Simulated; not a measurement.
Consider a (001) superlattice of 6 double layers of AlAs and 6 of MgS (both in the zinc blende type), in-plane lattice that of AlAs; at each interface one plane holds the two anions half and half, in a 2x1 pattern. The two interfaces are not equivalent (at one, each Al binds two like anions of the mixed plane; at the other, one As and one S), so a field can remain across the layers, the gap can fall below that of either bulk, and the offsets are means over both interfaces. The cell holds S12As12Al12Mg12 (MgS held in this type, which need not be the stable form). Offsets are the edge of MgS less that of AlAs.

Levels used, each named beside its values: PBE (plane waves to 420 eV, PAW); HSE06 (plane waves to 420 eV, PAW). Geometries and values that name no level are of the first. No spin–orbit coupling; PBE gaps are too small against experiment. Its k-point mesh 3×6×1, Fermi–Dirac width 0.01 eV. HSE06 ran on meshes of its own (5×5×4); its edges and gaps are taken over the mesh and over extra points off it, mostly where PBE has its edges.

**Question.** Predict its period, gap and band alignment.

**Answer.** 
- period: 34.22 Å
- in-plane lattice vector: 8.102 Å
- strain of bulk MgS held on this lattice, in plane and along the normal: +0.55 %, then -0.79 %
- PBE gap of the superlattice over the mesh and listed points off it: 0.75 eV
- valence offset, MgS less AlAs (PBE): -1.44 eV
- valence offset, MgS less AlAs (HSE06 edges on the PBE line-up): -1.73 eV
